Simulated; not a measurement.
Start of a relaxation of (Si,Ge,Sn) alloy cell Sn4Ge5Si7 (hexagonal diamond (lonsdaleite) start), prepared with a machine-learned potential:

```
CELL_PARAMETERS angstrom
     -4.02317    -0.00838    -6.65049
      4.00592    -0.01898    -6.64007
      4.02379    -7.46682    -0.00912
ATOMIC_POSITIONS crystal
  Sn 0.31444 0.65154 0.16452
  Sn 0.80744 0.15532 0.14867
  Ge 0.29960 0.63023 0.66080
  Si 0.80450 0.12346 0.68420
  Ge 0.72276 0.33480 0.37919
  Si 0.21359 0.86153 0.35990
  Si 0.68961 0.37943 0.80884
  Ge 0.19305 0.87496 0.81446
  Ge 0.90093 0.53408 0.36733
  Ge 0.40427 0.03538 0.37254
  Si 0.86582 0.56268 0.80283
  Si 0.36919 0.06488 0.80430
  Sn 0.08786 0.45130 0.13902
  Sn 0.58647 0.95060 0.14125
  Si 0.11664 0.44506 0.67218
  Si 0.62382 0.94475 0.67997
```

All values below come from PBE (plane waves to 420 eV, PAW). Spin–orbit coupling is left out. Its k-point mesh 4×4×4, Fermi–Dirac width 0.01 eV.

Held fixed: nothing of the cell; free forces relaxed under 0.03 eV/Å.

Question: What does it relax into, and how much energy is released?

Answer: The energy falls by 0.382 eV, and the end has space group P1.

```
CELL_PARAMETERS angstrom
     -4.09784    -0.00231    -6.75788
      4.09726    -0.00285    -6.75757
      4.09799    -7.19860    -0.00250
ATOMIC_POSITIONS crystal
  Sn 0.30665 0.65023 0.16423
  Sn 0.81366 0.14547 0.15992
  Ge 0.30276 0.62903 0.66661
  Si 0.79749 0.13214 0.67206
  Ge 0.71212 0.35110 0.36060
  Si 0.21429 0.85756 0.35676
  Si 0.69466 0.37650 0.81029
  Ge 0.18763 0.88396 0.81112
  Ge 0.89417 0.53452 0.35929
  Ge 0.39495 0.03488 0.36112
  Si 0.87071 0.56052 0.80806
  Si 0.37223 0.06477 0.80949
  Sn 0.09988 0.44258 0.15759
  Sn 0.60140 0.94290 0.15912
  Si 0.11764 0.44633 0.67041
  Si 0.61978 0.94752 0.67332
```
